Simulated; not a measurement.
**C: response to strain**

Base system: C in the diamond structure (space group Fd-3m, No. 227).

```
C
1.0
    0.00000     1.78014     1.78014
    1.78014     0.00000     1.78014
    1.78014     1.78014     0.00000
C
2
Direct
  0.00000   0.00000   0.00000
  0.25000   0.25000   0.25000
```

Cartesian axes are those of the cell as printed.

Strains are applied to the cell and any free atomic positions relax; under biaxial strain the out-of-plane vector relaxes too.

The values are results of r2SCAN, scalar-relativistic without spin-orbit coupling, not measurements.

| case | electron mass | smallest direct gap | band gap |
|---|---|---|---|
| base | 1.8 mₑ along k, 0.28 mₑ across (off the special points) | 5.90 eV | 4.36 eV |
| biaxial strain −3.00 %, plane normal [001], relaxed out of plane | 1.5 mₑ along k, 0.27 mₑ across (off the special points) | 5.68 eV | 3.97 eV |
| biaxial strain −2.50 %, plane normal [001], relaxed out of plane | 1.5 mₑ along k, 0.27 mₑ across (off the special points) | 5.72 eV | 4.04 eV |
| biaxial strain −2.00 %, plane normal [001], relaxed out of plane | 1.5 mₑ along k, 0.28 mₑ across (off the special points) | 5.76 eV | 4.11 eV |
| biaxial strain −1.50 %, plane normal [001], relaxed out of plane | 1.5 mₑ along k, 0.28 mₑ across (off the special points) | 5.79 eV | 4.17 eV |
| biaxial strain −1.00 %, plane normal [001], relaxed out of plane | 1.5 mₑ along k, 0.28 mₑ across (off the special points) | ___ | ___ |
| biaxial strain −0.50 %, plane normal [001], relaxed out of plane | 1.5 mₑ along k, 0.28 mₑ across (off the special points) | 5.86 eV | 4.30 eV |

Problem. Complete the table.

Solution. 
- biaxial strain −1.00 %, plane normal [001], relaxed out of plane, smallest direct gap: 5.83 eV
- biaxial strain −1.00 %, plane normal [001], relaxed out of plane, band gap: 4.24 eV

Effective masses come from finite differences of ±0.01 Å⁻¹. Along k means along the line from Γ to the band edge. The mass along k depends on the exact point at which the band edge is sampled, so its step from 1.8 mₑ in the base to 1.5 mₑ in the strained cells should not be read as an effect of strain. No phonon test of stability was made. k-point labels follow each cell's own Brillouin zone.
